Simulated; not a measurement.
Take GaAs in the zinc blende structure (space group F-43m, No. 216) as the base.

```
CELL_PARAMETERS angstrom
      0.00000     2.82951     2.82951
      2.82951     0.00000     2.82951
      2.82951     2.82951     0.00000
ATOMIC_POSITIONS crystal
  As 0.75000 0.75000 0.75000
  Ga 0.00000 0.00000 0.00000
```

The other end (x = 1) is AlAs in the zinc blende structure (space group F-43m, No. 216): 22.84 Å³/atom, gap 1.34 eV.

The values are results of PBEsol, without spin-orbit coupling, not measurements.

For the base:

| Quantity | Value |
|---|---|
| Valence-band top at Γ | 0.00, 0.00, 0.00 eV |
| Shortest interatomic distance | 2.450 Å |
| Band gap | 0.42 eV |

Now apply this change: a fraction x = 0.333 of the Ga sites is given to Al, ordered in a cell of 6 atoms (starting symmetry P3m1) and fully relaxed.

Tabulated Pauling electronegativity and covalent radius: Ga 1.81, 1.22 Å; Al 1.61, 1.21 Å.

Starting cell:

```
CELL_PARAMETERS angstrom
     -2.83211     0.00000    -2.83211
      2.83211    -2.83211     0.00000
     -5.66421    -5.66421     5.66421
ATOMIC_POSITIONS crystal
  As 0.00000 0.00000 0.75000
  As 0.33333 0.66667 0.41667
  As 0.66667 0.33333 0.08333
  Ga 0.00000 0.00000 0.00000
  Al 0.33333 0.66667 0.66667
  Ga 0.66667 0.33333 0.33333
```

### Question
What does the calculation give for the valence-band top at Γ, shortest interatomic distance and band gap after the change?

### Answer
The valence-band top at Γ (three highest levels, from the VBM) goes from 0.00, 0.00, 0.00 eV to 0.00, 0.00, -0.02 eV; the shortest interatomic distance decreases by 0.002 Å to 2.448 Å; the band gap grows by 0.30 eV to 0.72 eV.

These are small ordered cells, not random alloys; other orderings at the same x differ. Stability against distortions was not tested.
